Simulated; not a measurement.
Reference: ZnO (P6_3mc), PBE with spin-orbit coupling, rigid bands (plane waves, PAW); axes and stresses refer to this cell.

```yaml
crystal:
  lattice:
    - [3.22991, 0.00000, 0.00000]
    - [-1.61495, 2.79718, 0.00000]
    - [0.00000, 0.00000, 5.21468]
  atoms:
    - { symbol: Zn, position: [0.33333, 0.66667, 0.99805] }
    - { symbol: Zn, position: [0.66667, 0.33333, 0.49805] }
    - { symbol: O, position: [0.33333, 0.66667, 0.37695] }
    - { symbol: O, position: [0.66667, 0.33333, 0.87695] }
```

- hole conductivity mass: 2.1 mₑ
- Seebeck coefficient, p-type 1e19 cm⁻³: 436 μV/K
- electron conductivity mass: 0.167 mₑ

```tsv
Change	hole conductivity mass	Seebeck coefficient, p-type 1e19 cm⁻³	electron conductivity mass
hydrostatic pressure of -4.4 GPa (compression positive)	2.2 mₑ	443 μV/K	0.159 mₑ
hydrostatic pressure of 4.4 GPa (compression positive)	2.0 mₑ	431 μV/K	0.174 mₑ
hydrostatic pressure of 8.8 GPa (compression positive)	2.0 mₑ	426 μV/K	0.180 mₑ
uniaxial stress along a of -4.4 GPa (compression positive)	1.30 mₑ	…	…
uniaxial stress along a of 4.4 GPa (compression positive)	1.19 mₑ	371 μV/K	0.166 mₑ
uniaxial stress along c of 4.4 GPa (compression positive)	1.95 mₑ	426 μV/K	…
```

Problem. Complete the blanks.

Solution. 
- uniaxial stress along a of -4.4 GPa (compression positive), Seebeck coefficient, p-type 1e19 cm⁻³: 376 μV/K
- uniaxial stress along a of -4.4 GPa (compression positive), electron conductivity mass: 0.166 mₑ
- uniaxial stress along c of 4.4 GPa (compression positive), electron conductivity mass: 0.174 mₑ

Masses are for dilute carriers at 300 K, harmonic means over directions unless an axis is named. Seebeck coefficients are for the stated density at 300 K, with one relaxation time for all states and whether or not that doping can be reached. Stresses and pressures are the targets of the relaxation.  The structure type is held under load, also where the real crystal would transform.
